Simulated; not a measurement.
Consider a (001) superlattice of 5 layers of SrTe and 3 of KBr (both in the rock salt type), in-plane lattice that of SrTe; the cell holds Sr5Te5K3Br3.

The numbers are results of PBE (plane waves to 420 eV, PAW), not measurements. No spin–orbit coupling; with elements this heavy it can move edges by tenths of an eV. Its k-point mesh 5×5×1, Fermi–Dirac width 0.01 eV.

Task: Predict its period and gap.

Result: 
- period: 26.87 Å
- in-plane lattice vector: 4.752 Å
- PBE gap of the superlattice over the mesh and listed points off it: 1.91 eV
